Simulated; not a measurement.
Start from La2O3 (space group P-3m1, No. 164; a = 3.9404 Å, c = 6.1880 Å).

Method: PBE, PAW, cutoff 420 eV, no SOC, no spin polarisation (a magnetic state of the holes was not tried).

For the base:

The gap between the host's bands comes out as 3.83 eV and the gap character comes out as indirect, L → M.

Perturbation: 0.582 holes added to each cell, a density of 7.0×10^21 cm⁻³, with a uniform compensating background at fixed cell with the atoms relaxed, and a 300 K Fermi–Dirac width.

**Question.** What happens to the gap between the host's bands?

**Answer.** The gap between the host's bands goes up by 0.33 eV to 4.16 eV.

**Question.** Estimate the effect on the Fermi level from band edge.

**Answer.** The Fermi level relative to the doped band's edge (positive inside the band; to 0.05 eV) comes out as +0.10 eV.

**Question.** What happens to the gap character?

**Answer.** The gap character becomes indirect, H–A (21 % along) → M (base: indirect, L → M).

Charged cell with a jellium background: band edges are those of the host's band count, energies are not comparable with the neutral cell, and many-body gap narrowing is missing. Whether these cells are dynamically stable was not tested.
